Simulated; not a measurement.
Computed with PBE (plane waves to 420 eV, PAW).

Plane-averaged electrostatic potential energy along the normal, in eV from the Fermi level, for the (110) surface of germanium in its 1x1 cell, relaxed from an ideal cut (the real face may reconstruct):

```
z (Å)  V (eV)
-----  ------
5.44     4.59
5.73     4.59
6.02     4.59
6.30     4.58
6.59     4.58
6.88     4.56
7.16     4.54
7.45     4.48
7.73     4.37
8.02     4.13
8.31     3.63
8.59     2.58
8.88     0.24
9.17    -3.01
9.45    -5.43
9.74    -6.10
10.03   -4.75
10.31   -2.27
10.60   -0.14
10.89   -0.81
11.17   -3.41
11.46   -5.62
11.74   -6.32
12.03   -5.02
12.32   -2.54
12.60   -0.24
12.89   -0.53
13.18   -3.07
13.46   -5.46
13.75   -6.47
14.04   -5.46
14.32   -3.07
14.61   -0.53
14.90   -0.24
15.18   -2.54
15.47   -5.02
15.76   -6.32
16.04   -5.62
16.33   -3.41
16.61   -0.81
16.90   -0.14
17.19   -2.27
17.47   -4.75
17.76   -6.10
18.05   -5.43
18.33   -3.01
18.62    0.24
18.91    2.58
19.19    3.63
19.48    4.13
19.77    4.37
20.05    4.48
20.34    4.54
20.62    4.56
20.91    4.58
21.20    4.58
21.48    4.59
21.77    4.59
22.06    4.59
```

Slab: 10 atoms, 8.1 Å thick at the start (thin: gaps and levels are the slab's own); k 6x4x1, smearing 0.025 eV, dipole-corrected; all atoms relaxed; held to the start's symmetry, so lower structures may exist; no spin (no spin-polarised run to compare, though such a face may carry moments), no spin-orbit, no U. The slab shows no gap on its mesh.

The vacuum level lies 4.59 eV above the Fermi level over the top face and 4.59 eV above it under the bottom face.
